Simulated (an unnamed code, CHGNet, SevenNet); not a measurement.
# L1₀ (CuAu-type) FePd: lattice parameter a by level of theory

Here a is that of the two-atom primitive tetragonal cell (Fe at the corner, Pd at the centre); the four-atom face-centred cell often used for L1₀ has an a longer by √2. No measured value is used here.

```
level (code)            value (Å)
----------------------  ---------
CHGNet-r²SCAN (CHGNet)      2.714
SevenNet-0 (SevenNet)       2.690
LDA (unnamed code)                2.635
PBE (unnamed code)                2.711
PBEsol (unnamed code)             2.666
r²SCAN (unnamed code)             2.707
HSE06 (unnamed code)              2.751
PBE0 (unnamed code)               2.753
```

Spin-polarised runs: LDA (parallel moments), PBE (parallel moments), PBEsol (parallel moments), r²SCAN (parallel moments), HSE06 (parallel moments), PBE0 (parallel moments). Cutoffs and k meshes differ between the levels. The unnamed code's density-functional and Hartree–Fock values are scalar-relativistic unless marked +SOC, with PAW data made under PBE.

Machine-learned potentials (CHGNet-r²SCAN, SevenNet-0) are trained on DFT data, which may include these solids.

The unnamed code is a quantum-chemistry and plane-wave program.
